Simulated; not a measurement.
The parent structure is ZnO in the wurtzite structure (space group P6_3mc, No. 186; a = 3.280 Å, c = 5.294 Å).

(Cell as relaxed with PBE.)

Levels (PAW, earlier PAW set): PBE (420 eV, spin-orbit coupling left out); r2SCAN (500 eV, spin-orbit coupling left out).

Each level relaxes its own structure.

| base | PBE | r2SCAN |
|---|---|---|
| volume per atom | 12.33 Å³ | 11.81 Å³ |
| lattice parameter a | 3.280 Å | 3.235 Å |
| band gap | 0.74 eV | 1.23 eV |

It is then changed as follows: every lattice vector is shortened by 5.03 %; the atoms relax in the strained cell.

| quantity | PBE | r2SCAN |
|---|---|---|
| electron mass (principal values) | 0.17 mₑ (at Γ) | … |
| band gap | 0.95 eV | … |
| shift of the gap caused by the change | +0.21 eV | … |

Problem. Given the PBE results, estimate those of r2SCAN.

Solution. 
- electron mass (principal values), r2SCAN: 0.22 mₑ (at Γ)
- band gap, r2SCAN: 1.45 eV
- shift of the gap caused by the change, r2SCAN: +0.21 eV

PBE's band gap lies 0.492 eV below r2SCAN's; the two agree on the shift of the gap caused by the change. Neither level is exact; r2SCAN is the comparison here, not a measurement.

Effective masses come from finite differences of ±0.01 Å⁻¹. One number stands for values within 4 % of each other. Stability against distortions was not tested.
